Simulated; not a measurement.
The parent structure is SnTe in the rock salt structure (space group Fm-3m, No. 225; a = 6.409 Å).

(Cell as relaxed with PBE.)

Levels (PAW, earlier PAW set): PBE (420 eV, no SOC); r2SCAN (500 eV, spin-orbit coupling left out).

Each level relaxes its own structure.

```tsv
base	PBE	r2SCAN
volume per atom	32.91 Å³	32.33 Å³
lattice parameter a	640.9 pm	637.1 pm
band gap	0.05 eV	0.13 eV
```

One thing is altered: an isotropic linear strain of −3.07 %, atoms relaxed at fixed cell.

```json
[
 {"quantity": "pressure", "PBE": "4.66 GPa", "r2SCAN": "5.04 GPa"},
 {"quantity": "energy relative to the base (free energy F)", "PBE": "+39 meV/atom", "r2SCAN": "+42 meV/atom"}
]
```

PBE's pressure lies 0.38 GPa below r2SCAN's; PBE's energy relative to the base lies 2.4 meV/atom below r2SCAN's. Neither level is exact; r2SCAN is the comparison here, not a measurement.

Spin-orbit coupling, missing from the scalar runs, can matter with Te. No phonon test of stability was made. SnTe is a narrow-gap semiconductor, so a small gap is expected, but its size depends on the functional and on spin-orbit coupling.
